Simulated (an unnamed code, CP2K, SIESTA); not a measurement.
**Code comparison for PtAl2 (P1, 3 atoms in the cell)**

Self-consistent single point, at a second geometry (atoms moved at random). First geometry:

```
CELL_PARAMETERS angstrom
      0.00000     3.02119     3.02119
      3.02119     0.00000     3.02119
      3.02119     3.02119     0.00000
ATOMIC_POSITIONS crystal
  Al 0.25000 0.25000 0.25000
  Al 0.75000 0.75000 0.75000
  Pt 0.00000 0.00000 0.00000
```

Second geometry:
```yaml
crystal:
  lattice:
    - [0.00000, 3.02119, 3.02119]
    - [3.02119, 0.00000, 3.02119]
    - [3.02119, 3.02119, 0.00000]
  atoms:
    - { symbol: Al, position: [0.25661, 0.24915, 0.25163] }
    - { symbol: Al, position: [0.73671, 0.74248, 0.74975] }
    - { symbol: Pt, position: [0.00669, 0.00837, 0.99862] }
```

Shared settings, as the unnamed code writes them: kpoints.mp_grid.grid = 13 13 13; scf.occupations.method = fermi_dirac; scf.occupations.width = 0.01 Ry. Potentials and cutoffs stand in the table.

```
code                                                                                                                      model  ΔF from the first geometry (meV/atom)  pressure (GPa)  largest force (eV/Å)       cutoff
------  -----------------------------------------------------------------------------------------------------------------------  -------------------------------------  --------------  --------------------  -----------
SIESTA  GGA PBE, numerical atomic orbitals DZP, PseudoDojo PBE standard norm-conserving potentials (rewritten from UPF to PSML)                                   12.7           -4.88                 0.568  grid 300 Ry
CP2K                                                    PBE, GPW, DZVP-MOLOPT-SR-GTH basis, GTH-PBE potentials (GTH_POTENTIALS)                                   12.3           -5.18                 0.548  grid 500 Ry
unnamed                                                                                                  PBE, default PAW files                                   12.0           -5.16                 0.533      30.9 Ry
```

Size of the force on each atom (eV/Å): Sizes of forces hide their directions.

```
code      Al1    Al2    Pt3
------  -----  -----  -----
SIESTA  0.159  0.568  0.462
CP2K    0.146  0.548  0.460
unnamed  0.145  0.533  0.445
```

On the unnamed code's run: spin-orbit coupling is off. Spin polarisation is off.

The spread over the programs that give each value: ΔF from the first geometry within 0.7 meV/atom; pressure within 0.30 GPa; largest force within 0.035 eV/Å.

SIESTA and CP2K use small atom-centred bases, whose incompleteness enters pressures, forces and empty levels differently from a plane-wave cutoff. The unnamed code's pressure is given at a fixed set of plane waves, as the other plane-wave codes print theirs; with its correction for the finite basis it is -5.11 GPa.

The starting cell has typed, rounded lattice constants, without a prior relaxation at this level. Its lattice was rescaled by a random factor within 2.5 % of one. For this run, on top of that: atoms moved at random.

Keys are those of the unnamed code.
